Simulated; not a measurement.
## S vacancy + 1 H in rock-salt PbS

These are PBE, PAW (plane waves to 420 eV) values and carry that method's errors. Cell: 64 sites, 2×2×2 repeats of a cell of 8 atoms; final energies on a 2×2×2 shifted mesh. Sites at the start: the S site; 1 H on the vacancy's neighbours. Charged cells carry a point-charge image correction with potential alignment at far atoms. Dielectric constants: PBE linear response of the host. Host gap at this level: 0.49 eV. A cell of this size leaves errors of a few tenths of an eV.  Spin–orbit coupling is left out, which matters for these heavy elements. Each state is the lowest found from its start.

Formation energies E_f are given with the Fermi level at the valence-band maximum. Chemical conditions: S-rich (Δμ(S) = 0.00 eV, Δμ(H) = -0.15 eV, bounded by H2S molecule; only phases computed here count, gases as isolated molecules at 0 K). Reference phases: H: H2 molecule in a box, S: S8 molecule in a box.

The name describes the start; the neighbours show where the atoms ended.

Charges with a result: +1, 0, −1. Others weren't obtained, and one of them could lie lower, also by skipping a charge.

```tsv
charge	moment (μB)	point group	largest move off a lattice site (Å)	neighbours of the last H atom of the defect at the end (Å)	image correction with alignment (eV)	E_f, S-rich (eV)
+1	not spin-polarised	C2v	0.20	Pb 2.27, Pb 2.28, Pb 3.25, Pb 3.27, S 3.31	-0.09	1.91
0†	quenched	–	0.18	Pb 2.19, Pb 2.19, S 3.12, Pb 3.27, Pb 3.30	0.00	–
−1†	not spin-polarised	–	0.28	Pb 2.29, Pb 2.29, Pb 2.29, S 3.12, S 3.12, S 3.12	0.11	–
```

† Not settled in this cell, so no formation energy or level is given: charge 0: a level filled in part, carriers not clearly localised, level within 0.1 eV of a band edge or past it; charge −1: level within 0.1 eV of a band edge or past it.

Point groups are those of the whole cell at tolerances of 0.03 and 0.1 Å ("near" where only the looser one holds); none is given for unsettled states.

Starting moments that weren't kept: charge 0 began with 1 μB and ended with 0.0.
